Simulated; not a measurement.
**Response to strain in Os**

The parent structure is Os in the hcp (Mg type) structure (space group P6_3/mmc, No. 194; a = 2.7290 Å, c = 4.3091 Å; relaxed with 0.1 eV smearing). Axes: x lies along a and z along c of the hexagonal cell.

Strains are applied to the cell and any free atomic positions relax; under biaxial strain the out-of-plane vector relaxes too.

Method: PBEsol (plane waves to 420 eV, PAW, scalar-relativistic without spin-orbit coupling).

Candidates:
(a) biaxial strain +1.50 %, plane normal [001], relaxed out of plane
(b) biaxial strain +2.00 %, plane normal [001], relaxed out of plane
(c) biaxial strain −1.50 %, plane normal [001], relaxed out of plane
(d) biaxial strain −1.00 %, plane normal [001], relaxed out of plane

Notes on the quantities. in-plane stress: mean in-plane stress (compression positive).

**Question.** Order them by in-plane stress, lowest first.

**Answer.** (b) biaxial strain +2.00 %, plane normal [001], relaxed out of plane (-15.9 GPa), (a) biaxial strain +1.50 %, plane normal [001], relaxed out of plane (-12.3 GPa), (d) biaxial strain −1.00 %, plane normal [001], relaxed out of plane (+9.5 GPa), (c) biaxial strain −1.50 %, plane normal [001], relaxed out of plane (+14.8 GPa)

Whether these cells are dynamically stable was not tested. The final runs are not spin-polarised.

The program is an electronic-structure code.
